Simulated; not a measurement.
**What O → Se does to KNbO3**

The parent structure is KNbO₃ in the cubic perovskite structure (space group Pm-3m, No. 221; a = 4.0266 Å).

The change: Se takes the place of O on all its sites, then cell and atoms are relaxed.

Calculations: Kohn–Sham DFT with the PBE functional, run with PAW and 420 eV plane waves, no SOC, earlier PAW set. Settings: 9×9×9 k-points, 0.05 eV Fermi–Dirac smearing, for the changed cell.

The volume per atom rises by 13.84 Å³ to 26.90 Å³ and the space group stays Pm-3m (No. 221). The shortest interatomic distance grows by 1.0366 bohr, from 3.805 bohr to 4.841 bohr and the band gap changes from 1.53 eV to zero.

Stability against distortions was not tested. As relaxed here, KNbSe3 is a hypothetical phase, not in the database extracts checked. The final runs are not spin-polarised. Many cubic perovskites are stable only at high temperature; tilts and polar distortions were not tested. KNbSe3 has a high density of states at the Fermi level and may be magnetic at this level. This is not the structure that KNbO3 has at room temperature and ambient pressure.
